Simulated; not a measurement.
A junction of AlAs and GaAs (zinc blende or diamond type) with the (001) plane, the lattice of AlAs, an extra in-plane strain of -3 %, plain interfaces has a valence offset of +0.54 eV and a conduction offset of -0.15 eV (GaAs less AlAs; cell of 6/6 layers).

Plane-wave PAW runs of the program at 420 eV without spin–orbit coupling: superlattices relaxed at PBE give the line-up of the potential, and HSE06 the edges of the strained bulks, on coarser meshes and at the points of PBE's edges. Conduction edges are the lowest valleys, and lattices are PBE's, which mostly lie over measured ones. Materials are held in the type named, stable or not, and perovskites are cubic and untilted by symmetry.

The pair is picked from cases where an offset moves by 0.05 eV or more; larger jumps than 0.2 eV per 1 % of strain, or 0.6 eV, are left out as doubtful line-ups.

Problem. How do they change on going to an extra in-plane strain of 0 %, all else kept?

Solution. The valence offset stays within 0.05 eV, at +0.50 eV, and the conduction offset moves by -0.45 eV to -0.60 eV.
